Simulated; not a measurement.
Functionals compared on a constructed model of the (100) surface of germanium, top plane replaced by bridging Te, 1x1 (bottom of the slab: dihydride, held), in the program (plane waves, PAW). The structure was relaxed with PBE; the other rows are single points on it. Cutoff 420 eV (500 eV for r2SCAN).

Slab: 10 atoms, 11.3 Å thick at the start with caps and adatoms (thin: gaps and levels are the slab's own); k 7x7x1, smearing 0.025 eV, dipole-corrected; 4 atoms held, the rest relaxed; start symmetry kept, larger cells not searched; no spin (in PBE a spin-polarised start ends no clearly lower), no spin-orbit, no U. The slab shows no gap on its mesh. It is one candidate, not shown to be the stable structure of the face. These notes are the PBE run's.

```json
[
 {"functional": "PBE", "work function of the top face (eV)": "4.23", "rough cost of the single point": "–"},
 {"functional": "r2SCAN", "work function of the top face (eV)": "…", "rough cost of the single point": "roughly 60 core-seconds"}
]
```

**Question.** What belongs in the gaps?

**Answer.** 
- r2SCAN, work function of the top face (eV): 4.36

The program is a code for electronic structure.
